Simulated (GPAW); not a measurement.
Worked example: self-consistent single point of a sheet of CdI2 (3 atoms in the cell) in GPAW.

Level of theory: PBE, GPAW PAW datasets PBE (gpaw-data 1.0.1) (plane waves; GPAW).

The change in words: lattice scaled in the plane by 0.98. Reference geometry:
```xyz
3
Lattice="4.2400 0.0000 0.0000 -2.1200 3.6719 0.0000 0.0000 0.0000 17.4474" Properties=species:S:1:pos:R:3 pbc="T T T"
Cd     0.1094     0.0613     8.8026
I     -0.0944     2.3864    10.3722
I      2.1051     1.2242     6.9963
```

Reference input (self-consistent single point, DFT PBE, plane waves, GPAW PAW datasets PBE (gpaw-data 1.0.1)): mode = pw; ecut = 600 eV; xc = PBE; kpts = 6 6 1; mesh shift (steps) = 0 0 0; occupations.name = fermi-dirac; occupations.width = 0.1 eV; nbands = -7; symmetry.symmorphic = false; symmetry.tolerance = 0.0005; maxiter = 150. This run's input differs from it in these lines:

```diff
@@ -5,4 +5,4 @@
 atoms = Atoms(['Cd', 'I', 'I'],
-              cell=[[4.240000, 0.000000, 0.000000],
-                    [-2.120000, 3.671948, 0.000000],
+              cell=[[4.155200, 0.000000, 0.000000],
+                    [-2.077600, 3.598509, 0.000000],
                     [0.000000, 0.000000, 17.447356]],
```

Output, abridged:

```
     iter     time        total  log10-change:
                         energy   eigst   dens
iter:   1 --:--:--    -5.802996
iter:   2 --:--:--    -5.721487   -2.27  -1.31
iter:   3 --:--:--    -5.505269   -1.60  -1.35
iter:   4 --:--:--    -5.499792   -2.61  -1.57
iter:   5 --:--:--    -5.478901   -2.97  -1.68
iter:   6 --:--:--    -5.476710   -3.49  -2.04
iter:   7 --:--:--    -5.472415c  -3.57  -2.20
iter:   8 --:--:--    -5.472035c  -3.83  -2.47
iter:   9 --:--:--    -5.470773c  -4.42  -2.70
iter:  10 --:--:--    -5.470751c  -5.70  -3.13
iter:  11 --:--:--    -5.470664c  -4.93  -3.16
iter:  12 --:--:--    -5.470685c  -5.58  -3.53
iter:  13 --:--:--    -5.470678c  -6.99  -3.75
iter:  14 --:--:--    -5.470665c  -6.32  -3.78
iter:  15 --:--:--    -5.470671c  -6.81  -3.91
iter:  16 --:--:--    -5.470662c  -6.27  -4.03c
iter:  17 --:--:--    -5.470662c  -7.54c -4.24c
Converged after 17 iterations.

Dipole moment: (-2.709645, -1.529735, 0.062325) |e|*Ang

Energy contributions relative to reference atoms: (reference = -539254.709669)

Kinetic:        +30.954985
Potential:      -27.163619
External:        +0.000000
XC:              -9.277142
Entropy (-ST):   -0.000004
Local:           +0.015116
SIC:             +0.000000
--------------------------
Free energy:     -5.470664
Extrapolated:    -5.470662

Showing only first 2 kpts
 Kpt  Band  Eigenvalues  Occupancy
  0    11     -2.32591    1.99999
  0    12     -2.19977    1.99998
  0    13      0.64757    0.00000
  0    14      2.15681    0.00000

  1    11     -3.05524    2.00000
  1    12     -2.36283    2.00000
  1    13      1.21744    0.00000
  1    14      2.71843    0.00000

Fermi level: -1.04244

Gap: 2.302 eV
Transition (v -> c):
   [... lines left out ...]
Direct gap: 2.670 eV
Transition at: (s=0, k=16, n=12, [0.50, 0.00, 0.00])
Energy (eV): -5.470662

Forces in eV/Ang:
  0 Cd   -0.45180   -0.27685   -0.95679
  1 I     0.32343    0.20761    1.17681
  2 I     0.12596    0.06787   -0.22684

Stress tensor:
    -0.010528     0.001379    -0.001072
     0.001379    -0.012202    -0.000778
    -0.001072    -0.000778    -0.008607
Stress (GPa, Voigt): [-1.6868 -1.9549 -1.379  -0.1247 -0.1718  0.221 ]
```

The run converged in 17 iterations. GPAW prints stress with tension positive. Against the reference run the free energy rises by 31.6 meV/atom and the largest force goes from 0.948 to 1.238 eV/Å.

The starting cell was generated: these elements placed on a structure prototype, without a prior relaxation; it need not be a known phase or ordering of this composition. Its atoms were displaced at random. For this run, on top of that: lattice scaled in the plane by 0.98. Spin-orbit coupling is off. Forces in this geometry exceed 1 eV/Å. The log's line on a gap gives a spacing of levels on this mesh, which the program prints for metals too.

Cost on one core of a shared machine: roughly 80 s.
